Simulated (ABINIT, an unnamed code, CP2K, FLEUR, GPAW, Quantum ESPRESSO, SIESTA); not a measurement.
# Code comparison for InCuS₂ (I-42d, 8 atoms in the cell)

Self-consistent single point.

```
CELL_PARAMETERS angstrom
     -2.80160     2.80160     5.64653
      2.80160    -2.80160     5.64653
      2.80160     2.80160    -5.64653
ATOMIC_POSITIONS crystal
  In 0.50000 0.50000 0.00000
  In 0.25000 0.75000 0.50000
  Cu 0.75000 0.25000 0.50000
  Cu 0.00000 0.00000 0.00000
  S  0.87500 0.90380 0.52880
  S  0.09620 0.62500 0.97120
  S  0.37500 0.34620 0.47120
  S  0.65380 0.12500 0.02880
```

All programs got the same cell, k-point mesh and kind of occupations (in the unnamed code's words: kpoints.mp_grid.grid = 4 4 4; scf.occupations.method = fermi_dirac; scf.occupations.width = 0.05 eV); potentials, basis and cutoffs are each program's usual ones.

```tsv
code	model	pressure (GPa)	largest force (eV/Å)	k-points	cutoff
ABINIT	PBE, PAW (JTH v2.0 PBE PAW)	-1.17	0.030	13	60 Ry
Quantum ESPRESSO	PBE, PSlibrary PAW (PBE) pseudopotentials	-1.43	0.058	13	50 Ry
GPAW	PBE, GPAW PAW datasets PBE (gpaw-data 1.0.1)	-0.80	0.056	13	850 eV
CP2K	PBE, GPW, DZVP-MOLOPT-SR-GTH basis, GTH-PBE potentials (GTH_POTENTIALS)	-0.32	0.022	36	grid 600 Ry
unnamed code	PBE, default PAW files	-0.89	0.032	13	420 eV
FLEUR	PBE, all-electron FLAPW (FLEUR), scalar-relativistic valence	–	0.033	13	Kmax 4 1/bohr
SIESTA	GGA PBE, numerical atomic orbitals DZP, PseudoDojo PBE standard norm-conserving potentials (rewritten from UPF to PSML)	-1.16	0.069	44	grid 350 Ry
```

A dash marks a value that a program does not give, or that is left out as unsure.

The spread over the programs that give each value: pressure within 1.11 GPa; largest force within 0.047 eV/Å.

The starting cell comes from a database of computed structures (which also holds hypothetical and non-ambient phases and stackings), without a prior relaxation at this level. Its lattice was rescaled by a random factor within 2.5 % of one. On the unnamed code's run: Spin polarisation is off. The run gives no clean gap (levels at the Fermi energy touch, overlap or are partly filled at this smearing), which alone does not show that the compound is a metal.

Why do the programs differ, and what cannot be compared?

Differences of this kind can come from the potentials, where these differ, and from what each basis and cutoff leave unconverged. The valence holds different numbers of electrons (ABINIT 88, Quantum ESPRESSO 72, GPAW 72, CP2K 72, the unnamed code 88, FLEUR 72, SIESTA 88). The zero of total energies and Fermi levels follows the potentials and each program's conventions, so they are not compared here. CP2K and SIESTA use small atom-centred bases, whose incompleteness enters pressures, forces and empty levels differently from a plane-wave cutoff. FLEUR treats all electrons, but the usual bases taken here (sphere radii, linearisation, local orbitals, empty states) were not tested for convergence, so the values are no reference for the others. The unnamed code's pressure is given at a fixed set of plane waves, as the other plane-wave codes print theirs; with its correction for the finite basis it is -0.84 GPa. The programs reduce the same mesh by symmetry to different extents, which changes the work and not the result. In the force vectors, GPAW (by 0.087) lies more than 0.08 eV/Å from the median of the plane-wave programs.

Keys are those of the unnamed code.
